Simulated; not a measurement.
A structure of (SrVO3)4/(KTaO3)4 cubic perovskite (001) superlattice on KTaO3 (untilted, as the cell's symmetry holds it, where a distortion can lie lower) off equilibrium:

```
CELL_PARAMETERS angstrom
      4.02460     0.00000     0.00000
      0.00000     4.02460     0.00000
      0.00000     0.00000    31.11023
ATOMIC_POSITIONS crystal
  Sr 0.00000 0.00000 0.00000
  O  0.50000 0.50000 0.00000
  V  0.50000 0.50000 0.06032
  O  0.50000 0.00000 0.06032
  O  0.00000 0.50000 0.06032
  Sr 0.00000 0.00000 0.12063
  O  0.50000 0.50000 0.12063
  V  0.50000 0.50000 0.18095
  O  0.50000 0.00000 0.18095
  O  0.00000 0.50000 0.18095
  Sr 0.00000 0.00000 0.24127
  O  0.50000 0.50000 0.24127
  V  0.50000 0.50000 0.30159
  O  0.50000 0.00000 0.30159
  O  0.00000 0.50000 0.30159
  Sr 0.00000 0.00000 0.36190
  O  0.50000 0.50000 0.36190
  V  0.50000 0.50000 0.42222
  O  0.50000 0.00000 0.42222
  O  0.00000 0.50000 0.42222
  K  0.00000 0.00000 0.48472
  O  0.50000 0.50000 0.48472
  Ta 0.50000 0.50000 0.54940
  O  0.50000 0.00000 0.54940
  O  0.00000 0.50000 0.54940
  K  0.00000 0.00000 0.61409
  O  0.50000 0.50000 0.61409
  Ta 0.50000 0.50000 0.67877
  O  0.50000 0.00000 0.67877
  O  0.00000 0.50000 0.67877
  K  0.00000 0.00000 0.74345
  O  0.50000 0.50000 0.74345
  Ta 0.50000 0.50000 0.80813
  O  0.50000 0.00000 0.80813
  O  0.00000 0.50000 0.80813
  K  0.00000 0.00000 0.87282
  O  0.50000 0.50000 0.87282
  Ta 0.50000 0.50000 0.93750
  O  0.50000 0.00000 0.93750
  O  0.00000 0.50000 0.93750
```

These are PBE (plane waves to 420 eV, PAW) values and carry that method's errors. Spin–orbit coupling is left out; the runs are not spin-polarised. Its k-point mesh 9×9×2, Fermi–Dirac width 0.05 eV.

What forces act on the atoms (eV/Å, in the order given), and what is the pressure?


```tsv
atom	Fx	Fy	Fz
Sr1	0.000	0.000	0.820
O2	0.000	0.000	-0.850
V3	0.000	0.000	1.700
O4	0.000	0.000	-0.394
O5	0.000	0.000	-0.394
Sr6	0.000	0.000	0.117
O7	0.000	0.000	-0.041
V8	0.000	0.000	-0.081
O9	0.000	0.000	-0.017
O10	0.000	0.000	-0.017
Sr11	0.000	0.000	0.039
O12	0.000	0.000	-0.067
V13	0.000	0.000	0.250
O14	0.000	0.000	-0.081
O15	0.000	0.000	-0.081
Sr16	0.000	0.000	0.569
O17	0.000	0.000	-0.188
V18	0.000	0.000	1.787
O19	0.000	0.000	-0.710
O20	0.000	0.000	-0.710
K21	0.000	0.000	-0.102
O22	0.000	0.000	-0.334
Ta23	0.000	0.000	-0.851
O24	0.000	0.000	0.147
O25	0.000	0.000	0.147
K26	0.000	0.000	-0.106
O27	0.000	0.000	0.596
Ta28	0.000	0.000	-0.826
O29	0.000	0.000	0.158
O30	0.000	0.000	0.158
K31	0.000	0.000	-0.122
O32	0.000	0.000	0.618
Ta33	0.000	0.000	-0.891
O34	0.000	0.000	0.193
O35	0.000	0.000	0.193
K36	0.000	0.000	-0.310
O37	0.000	0.000	0.458
Ta38	0.000	0.000	-1.947
O39	0.000	0.000	0.585
O40	0.000	0.000	0.585
```

Pressure: -3.57 GPa.
